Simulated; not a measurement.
Start from KNbO$_{3}$ in the cubic perovskite structure (space group Pm-3m, No. 221; a = 3.986 Å). Axes: x, y, z lie along the cube axes.

The values are results of PBEsol/PAW, no SOC, not measurements.

Now apply this change: the cell is compressed by 0.75 % along z with no lateral relaxation; the atoms relax in the strained cell.

Question: Predict the stress tensor and what it implies for the stiffness.

Answer: Stress of the strained cell less that of the base (GPa, compression positive):
```
   0.59    0.00    0.00
   0.00    0.59    0.00
   0.00    0.00    3.26
```

Then −Δσ_ii/ε with ε = -0.0075 gives relaxed-ion elastic constants: C33 ≈ 435 GPa, C13 ≈ 78 GPa and C23 ≈ 78 GPa.

Whether these cells are dynamically stable was not tested. Many cubic perovskites are stable only at high temperature; tilts and polar distortions were not tested. This is not the structure that KNbO3 has at room temperature and ambient pressure.
